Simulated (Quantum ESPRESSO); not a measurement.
Quantum ESPRESSO is run on CaMg₃ (Pm-3m, 4 atoms in the cell), and the run fails. The aim is a self-consistent single point with DFT, LDA (PZ), plane waves, GBRV 1.5 ultrasoft (LDA) pseudopotentials.

Cell that was meant: a = 4.8314 Å, b = 4.8314 Å, c = 4.8314 Å, α = 90.00°, β = 90.00°, γ = 90.00°.

Part of the input:

```fortran
  occupations = 'smearing'
  smearing = 'fermi-dirac'
  degauss = 0.0073499
  conv_thr = 1.0d-10
/
&electrons
  mixing_beta = 0.4
/
ATOMIC_SPECIES
Ca    40.0780  ca_lda_v1.uspp.F.UPF
```

Output (repeated stretches shortened):

```
     This program is part of the open-source Quantum ESPRESSO suite
     for quantum simulation of materials; please cite

 %%%%%%%%%%%%%%%%%%%%%%%%%%%%%%%%%%%%%%%%%%%%%%%%%%%%%%%%%%%%%%%%%%%%%%%%%%%%%%
     Error in routine  read_namelists (1):
      bad line in namelist &system: "  conv_thr = 1.0d-10" (error could be in the previous line)
 %%%%%%%%%%%%%%%%%%%%%%%%%%%%%%%%%%%%%%%%%%%%%%%%%%%%%%%%%%%%%%%%%%%%%%%%%%%%%%

     stopping ...
```

Problem. From the messages shown, name the fault and mend the input.

Solution. The fault is a keyword in the wrong namelist. Each namelist knows its own keys alone. To fix it, move `conv_thr` from `&system` to `&electrons`. The program stopped before any SCF iteration.

An input that runs soundly differs in these lines (not the only fix; some lines may just follow from the change or write a value another way):
```diff
-  conv_thr = 1.0d-10
 /
 &electrons
+  conv_thr = 1.0d-10
```

With that input, the run converged in 12 iterations: free energy E − TS -6123.9769 eV; Fermi level (on the code's own zero) 4.78 eV; pressure -2.86 GPa (DFT, LDA (PZ), plane waves, GBRV 1.5 ultrasoft (LDA) pseudopotentials).

On the sound input: the starting cell comes from a database of computed structures (which also holds hypothetical and non-ambient phases and stackings), without a prior relaxation at this level. Its lattice was rescaled by a random factor within 2.5 % of one.
